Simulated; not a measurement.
# GaP, response to strain

Start from GaP in the zinc blende structure (space group F-43m, No. 216).

```
CELL_PARAMETERS angstrom
      0.00000     2.71928     2.71928
      2.71928     0.00000     2.71928
      2.71928     2.71928     0.00000
ATOMIC_POSITIONS crystal
  Ga 0.00000 0.00000 0.00000
  P  0.25000 0.25000 0.25000
```

Cartesian axes are those of the cell as printed.

Strains are applied to the cell, with all other cell strains held at zero (no lateral relaxation), and any free atomic positions relax.

Method: PBEsol, no spin-orbit coupling.

Notes on the quantities. energy relative to the base: free energy F.

```tsv
change	energy relative to the base	gap character	electron mass
base	0 meV/atom	–	1.2 mₑ along k, 0.23 mₑ across (off the special points)
uniaxial strain ε_zz = −3.00 %	(withheld)	indirect, Γ → Γ–M (87 % along)	1.1 mₑ along k, 0.23 mₑ across (off the special points)
uniaxial strain ε_zz = −2.50 %	+5.4 meV/atom	indirect, Γ → Γ–M (87 % along)	1.0 mₑ along k, 0.22 mₑ across (off the special points)
uniaxial strain ε_zz = −2.00 %	+3.4 meV/atom	indirect, Γ → Γ–M (87 % along)	1.1 mₑ along k, 0.22 mₑ across (off the special points)
uniaxial strain ε_zz = −1.00 %	+0.8 meV/atom	indirect, Γ → Γ–M (87 % along)	1.1 mₑ along k, 0.23 mₑ across (off the special points)
uniaxial strain ε_zz = −0.50 %	+0.2 meV/atom	indirect, Γ → Γ–M (87 % along)	1.1 mₑ along k, 0.23 mₑ across (off the special points)
uniaxial strain ε_zz = +1.00 %	+0.8 meV/atom	indirect, Γ → Γ–X (87 % along)	1.1 mₑ along k, 0.23 mₑ across (off the special points)
uniaxial strain ε_zz = +2.00 %	+3.3 meV/atom	indirect, Γ → Γ–X (87 % along)	1.0 mₑ along k, 0.23 mₑ across (off the special points)
uniaxial strain ε_zz = +2.50 %	+5.2 meV/atom	indirect, Γ → Γ–X (87 % along)	1.1 mₑ along k, 0.23 mₑ across (off the special points)
uniaxial strain ε_zz = +3.00 %	+7.4 meV/atom	indirect, Γ → Γ–X (87 % along)	1.0 mₑ along k, 0.23 mₑ across (off the special points)
```

Problem. Complete the table.

Solution. 
- uniaxial strain ε_zz = −3.00 %, energy relative to the base: +7.8 meV/atom

Masses are band curvatures over ±0.01 Å⁻¹ around the edge. Along k means along the line from Γ to the band edge. The mass along k scatters by about 0.1 mₑ between neighbouring strains, so such differences show no trend. No phonon test of stability was made. k-point labels follow each cell's own Brillouin zone.
